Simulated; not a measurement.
**SnSe under a change: biaxial strain +4.24 %, plane normal [001], relaxed out of plane**

Base system: SnSe in the GeS type structure (space group Pnma, No. 62; a = 11.534 Å, b = 4.121 Å, c = 4.578 Å; layered, stacked along the Cartesian x axis). Axes: x, y, z lie along a, b, c of the conventional cell.

It is then changed as follows: biaxial strain +4.24 %, plane normal [001], relaxed out of plane (Cartesian); in-plane vectors clamped, the third vector and the atoms free.

Method: plane-wave PAW DFT at the r2SCAN+rVV10 level (unnamed code 500 eV), spin-orbit coupling left out, earlier PAW set. Settings: 3×8×7 k-points along a, b, c, 0.05 eV Fermi–Dirac smearing, for the changed cell.

The volume per atom goes up by 0.90 Å³ to 28.10 Å³ and the space group remains Pnma (No. 62). The shortest interatomic distance shrinks by 0.020 Å (2.757 Å → 2.737 Å) and the pressure (mean of the normal stresses, compression positive) goes from zero to -1.08 GPa. The band gap stays essentially unchanged (0.89 eV against 0.88 eV) and the gap character goes from indirect, k = (0, 0, 0.429) in the run's primitive reciprocal basis → Y–Γ (33 % along) to indirect, Y–Γ (33 % along) → Γ. The smallest direct gap shrinks by 0.01 eV, from 1.18 eV to 1.17 eV and the width of the top valence band goes up by 0.05 eV (1.54 eV → 1.59 eV). The out-of-plane strain comes out as -4.92 % and the ratio −ε⊥/ε∥ amounts to 1.16. The mean in-plane stress (compression positive) comes out as -1.6 GPa.

Cost of the whole job for the changed cell (relaxation, final SCF and bands): about 11 core-minutes (a rough figure).

Stability against distortions was not tested.
